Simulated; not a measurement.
Consider a (11-20) superlattice of 2 layers of InP and 2 of MgSe (both in the wurtzite type), in-plane lattice that of MgSe; the cell holds In4P4Mg4Se4 (InP and MgSe held in this type, which need not be the stable form).

Calculation: PBE (plane waves to 420 eV, PAW). Spin–orbit coupling is left out; PBE gaps are too small against experiment. Its k-point mesh 3×4×3, Fermi–Dirac width 0.01 eV.

**Question.** Predict its period and gap.

**Answer.** 
- period = 8.50 Å
- in-plane lattice vector = 7.374 Å
- strain of bulk InP held on this lattice, in plane and along the normal = +1.21 and -0.54 %, then -0.32 %
- PBE gap of the superlattice over the mesh and listed points off it = 1.42 eV
